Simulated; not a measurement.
Consider a periodic stack without vacuum, rock-salt MgO (0 0 1) on zinc-blende GaSb (0 0 1) (film strained to the substrate, faces as cut): substrate slab Ga5Sb6, film Mg12O12, surface cells [[1, 0], [1, 1]] and [[0, -1], [2, 1]], film strained by +3.3 and +3.3 %, faces Sb/Sb and MgO/MgO as cut (like faces can put a slab off its formula). Its start:

```xyz
35
Lattice="4.3930 0.0000 0.0036 0.0000 4.3930 -0.0037 -1.0728 1.0718 31.6001" Properties=species:S:1:pos:R:3 pbc="T T T"
Ga     0.0056     4.3803     6.1976
Ga     2.2128     2.1306     3.2009
Ga     0.0085     4.3841    12.2517
Ga     2.2039     2.1885     9.1995
Ga     2.1921     2.1927    15.3504
Sb     0.0113     2.1807     4.7105
Sb     2.3363     4.3274     1.7577
Sb     0.0072     2.1872    10.7197
Sb     2.2018     4.3832     7.7030
Sb    -0.0070     2.2073    16.8512
Sb     2.2027     4.3868    13.7780
Mg     2.9456     3.6433    21.8200
Mg     0.7546     1.4409    21.8306
Mg     0.7536     3.6231    19.7399
Mg     2.9647     1.4430    19.7443
Mg     2.9405     3.6477    25.9880
Mg     0.7444     1.4505    25.9923
Mg     0.7479     3.6420    23.9073
Mg     2.9464     1.4477    23.9110
Mg     2.9339     3.6555    30.1335
Mg     0.7463     1.4519    30.1687
Mg     0.7396     3.6502    28.0788
Mg     2.9385     1.4556    28.0820
O      0.7462     3.6384    21.8312
O      2.9502     1.4496    21.8349
O      2.9391     3.6501    19.7646
O      0.7655     1.4301    19.7745
O      0.7419     3.6477    25.9811
O      2.9404     1.4528    25.9847
O      2.9414     3.6470    23.9079
O      0.7480     1.4477    23.9107
O      0.7403     3.6395    30.1261
O      2.9494     1.4531    30.1291
O      2.9355     3.6520    28.0523
O      0.7439     1.4516    28.0575
```

The start was prepared with a machine-learned potential, and the result is one local minimum, with the in-plane cell held and forces under 0.04 eV/Å; the film can end far from its bulk form.

Computed with PBE (plane waves to 420 eV, PAW). Scalar-relativistic, without spin–orbit coupling. Its k-point mesh 5×5×1, Fermi–Dirac width 0.05 eV.

Question: Predict the relaxed interface.

Answer: 
* **interface area**: 19.3 Å²
* **period**: 31.29 Å
* **gaps between the outermost planes at the two interfaces**: 2.36 and 3.29 Å
* **Mg–Sb contacts across the interfaces within 1.22 times the sum of covalent radii**: 4, mean 3.26 Å
* **O–Sb contacts across the interfaces within 1.22 times the sum of covalent radii**: 1, mean 2.44 Å
* **spin-polarised check at this geometry**: falls back to no moment
* **slope of the mean potential energy in the substrate**: -6.7 MV/cm × e
